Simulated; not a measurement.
Structure of liquid or glassy (it is in mid-quench) Si$_{24}$O$_{48}$Ta (periodic cell): The frame is taken from the quench, at a set temperature of 2537 K (mean kinetic temperature of the ramp that ends there 3115 K), run with the CHGNet potential and a short-range wall. O atoms were pushed apart under 1.9 Å during the dynamics, to hinder bonds among them. The volume is set by the preparation, not predicted. It is a model cell: composition and starting density were chosen by hand, and all elements were melted together. Formal charges leave 5 electrons over. Levels lie close to the Fermi energy in this frame, and no moments were tried. The stretch lasted under a few ps.

```
CELL_PARAMETERS angstrom
     10.32696     0.00000     0.00000
      0.00000    10.32696     0.00000
      0.00000     0.00000    10.32696
ATOMIC_POSITIONS crystal
  Si 0.69127 0.23753 0.46038
  Si 0.32385 0.65023 0.21122
  Si 0.49993 0.22786 0.98322
  Si 0.13537 0.25711 0.07283
  Si 0.67686 0.47256 0.61227
  Si 0.32127 0.83803 0.60799
  Si 0.14634 0.85511 0.89693
  Si 0.49679 0.13775 0.30208
  Si 0.23309 0.33329 0.81950
  Si 0.44916 0.93099 0.86837
  Si 0.05570 0.74291 0.59309
  Si 0.95926 0.30353 0.32389
  Si 0.72458 0.98001 0.40393
  Si 0.54704 0.70930 0.05280
  Si 0.26405 0.93471 0.29418
  Si 0.98313 0.01303 0.78151
  Si 0.01692 0.27176 0.62670
  Si 0.09540 0.49720 0.22301
  Si 0.99748 0.63092 0.97081
  Si 0.49564 0.49668 0.86381
  Si 0.94419 0.52898 0.71953
  Si 0.98381 0.85612 0.30849
  Si 0.81933 0.80180 0.07240
  Si 0.69925 0.02311 0.90172
  O  0.47336 0.82835 0.98786
  O  0.10513 0.33329 0.91844
  O  0.55768 0.62520 0.90228
  O  0.02801 0.79230 0.43710
  O  0.62391 0.51050 0.46960
  O  0.49412 0.20412 0.16051
  O  0.78970 0.58081 0.68161
  O  0.14837 0.32102 0.68476
  O  0.18335 0.61166 0.26865
  O  0.47437 0.75779 0.62557
  O  0.06696 0.97034 0.92052
  O  0.42425 0.60559 0.08614
  O  0.99732 0.23642 0.46666
  O  0.03188 0.11277 0.68502
  O  0.86428 0.96033 0.33695
  O  0.31555 0.81628 0.19886
  O  0.84860 0.68271 0.92929
  O  0.78226 0.94514 0.04714
  O  0.67450 0.74656 0.15768
  O  0.21054 0.41928 0.09911
  O  0.51601 0.22281 0.43140
  O  0.98794 0.84767 0.70275
  O  0.64329 0.15085 0.96846
  O  0.01933 0.44730 0.36793
  O  0.02095 0.29236 0.18747
  O  0.35181 0.93332 0.74218
  O  0.83655 0.09346 0.82902
  O  0.30027 0.89566 0.47143
  O  0.94492 0.76271 0.17422
  O  0.35456 0.06503 0.30371
  O  0.55204 0.48908 0.70700
  O  0.78313 0.27871 0.36000
  O  0.20609 0.73442 0.64570
  O  0.10904 0.94678 0.31702
  O  0.54741 0.38385 0.96356
  O  0.15527 0.73641 0.01174
  O  0.44047 0.65884 0.35347
  O  0.96537 0.53605 0.10673
  O  0.66737 0.81523 0.43328
  O  0.35227 0.42587 0.85703
  O  0.90242 0.36830 0.69725
  O  0.71316 0.08499 0.51251
  O  0.03816 0.58734 0.59967
  O  0.59905 0.93980 0.81246
  O  0.41153 0.11832 0.89692
  O  0.01649 0.54232 0.84701
  O  0.68767 0.31387 0.59197
  O  0.60639 0.03671 0.32402
  Ta 0.54821 0.68137 0.47891
```

Computed with PBE, scalar-relativistic without spin-orbit coupling (plane waves to 420 eV, PAW). Sampling: the zone centre alone; Fermi-Dirac width 0.1 eV; no spin polarisation, though the count of electrons is odd. One k-point is coarse where levels lie close to the Fermi energy, as here: forces can move by some tenths of an eV/Å on a denser mesh.

Task: What static pressure (without the ions' kinetic part) does the frame have on this sampling and cutoff?

Result: -1.45 GPa

Task: Give the forces on the atoms.

Result: 
```csv
atom,Fx,Fy,Fz
Si1,-7.32,-3.58,4.57
Si2,2.32,2.56,-0.26
Si3,1.89,-1.88,3.06
Si4,2.48,1.39,-1.71
Si5,0.77,-1.24,2.90
Si6,2.39,-0.62,3.39
Si7,6.72,-7.95,-0.25
Si8,-2.82,1.38,-1.76
Si9,-1.93,-1.21,1.24
Si10,-1.02,2.95,-0.52
Si11,-0.05,1.87,-0.88
Si12,-2.82,0.66,5.67
Si13,-1.43,-3.82,-0.47
Si14,0.73,-2.05,-1.58
Si15,2.02,0.50,3.32
Si16,-3.67,-2.15,1.97
Si17,-2.05,-2.34,-0.58
Si18,-2.82,-3.69,-4.37
Si19,0.43,-0.54,4.30
Si20,0.22,-4.32,-2.50
Si21,-4.01,-2.26,-5.63
Si22,-2.00,0.87,-1.43
Si23,-1.00,-4.68,0.78
Si24,3.99,2.07,0.97
O25,-1.00,2.69,-0.30
O26,0.82,-1.82,0.06
O27,2.07,4.04,2.74
O28,-0.41,-3.91,5.05
O29,0.39,1.94,-0.27
O30,0.01,1.10,-2.65
O31,0.03,-1.61,-0.83
O32,2.97,1.71,-0.90
O33,2.26,2.01,0.99
O34,-2.29,-0.10,-0.88
O35,-6.24,7.25,0.13
O36,-1.27,0.95,3.89
O37,0.57,-0.28,1.34
O38,0.99,2.97,-2.59
O39,0.11,-0.54,-0.43
O40,-0.32,-0.17,1.23
O41,0.51,3.70,3.80
O42,-1.13,2.15,-3.10
O43,-0.70,-0.98,-3.45
O44,-2.09,0.50,4.51
O45,2.34,1.71,-0.17
O46,-0.23,1.15,-0.11
O47,-0.27,0.07,-0.07
O48,0.57,1.07,-3.22
O49,-1.42,-1.06,-0.86
O50,-0.05,-0.91,-1.44
O51,0.39,-4.14,-0.05
O52,-0.22,0.49,-2.78
O53,-1.03,3.07,1.24
O54,-1.75,-1.53,-0.59
O55,-0.90,-0.05,1.16
O56,6.59,2.59,-6.61
O57,1.11,1.22,-0.84
O58,2.31,2.17,-3.27
O59,0.06,-2.09,0.24
O60,-3.52,-1.20,-1.54
O61,-4.62,-0.95,-4.68
O62,3.01,0.58,0.14
O63,0.33,1.05,0.31
O64,-1.25,1.79,-1.32
O65,2.69,-0.02,-1.10
O66,1.86,0.87,2.34
O67,-2.21,-0.50,1.20
O68,1.22,0.30,0.39
O69,0.17,-0.69,0.88
O70,2.26,0.31,1.57
O71,0.67,1.94,1.70
O72,1.35,-2.96,-2.97
Ta73,4.25,2.19,1.80
```
(forces in eV/Å)
